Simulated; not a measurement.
ZnSe (zinc blende type) under epitaxial strain on (001)

In-plane vectors held, the normal and the atoms relaxed at PBE; strains carry about 0.1 % of mesh error. Materials are held in the type named, stable or not.

Methods: PBE (plane waves to 420 eV, PAW); r2SCAN (plane waves to 500 eV, PAW); PBE with spin-orbit coupling (plane waves to 420 eV, PAW); HSE06 (plane waves to 420 eV, PAW); HSE06 with spin-orbit coupling (plane waves to 420 eV, PAW). Geometries and values that name no level are of the first. Values not marked SOC have no spin–orbit coupling; PBE gaps are too small against experiment. HSE06 ran on meshes of its own (5×5×4, 5×5×3, 4×4×3); its edges and gaps are taken over the mesh and over extra points off it, mostly where PBE has its edges.

```csv
in-plane lattice of,strain a1 (%),strain a2 (%),strain along the normal (%),PBE gap (eV),HSE06 gap (eV),HSE06+SOC gap (eV)
ZnS,-5.04,-5.04,+5.54,1.14,2.26,2.11
BeTe -3 %,-4.16,-4.16,+4.59,1.15,2.27,2.14
ZnS +2 %,-3.14,-3.14,+3.48,1.16,2.27,2.14
ZnSe -2 %,-1.99,-1.99,+2.22,1.16,2.27,2.14
Ge -2 %,-1.42,-1.42,+1.59,1.16,2.27,2.14
BeTe,-1.20,-1.20,(withheld),1.16,2.27,–
BeTe +1 %,-0.21,-0.21,+0.23,1.15,2.26,2.13
GaAs,+0.26,+0.26,-0.30,1.13,2.23,–
Ge,+0.59,+0.59,-0.68,1.10,2.20,–
Ge +1 %,+1.60,+1.60,-1.83,1.02,2.11,2.01
BeTe +3 %,+1.77,+1.77,-2.03,1.01,2.10,2.00
InP,+3.97,+3.97,-4.65,(withheld),1.92,–
MgSe,+4.58,+4.58,(withheld),(withheld),1.87,–
ZnTe -1 %,+6.72,+6.72,-8.05,0.65,–,–
```

Task: What belongs in the gaps?

Result: 
- BeTe, strain along the normal (%): +1.34
- InP, PBE gap (eV): 0.84
- MgSe, strain along the normal (%): -5.38
- MgSe, PBE gap (eV): 0.80
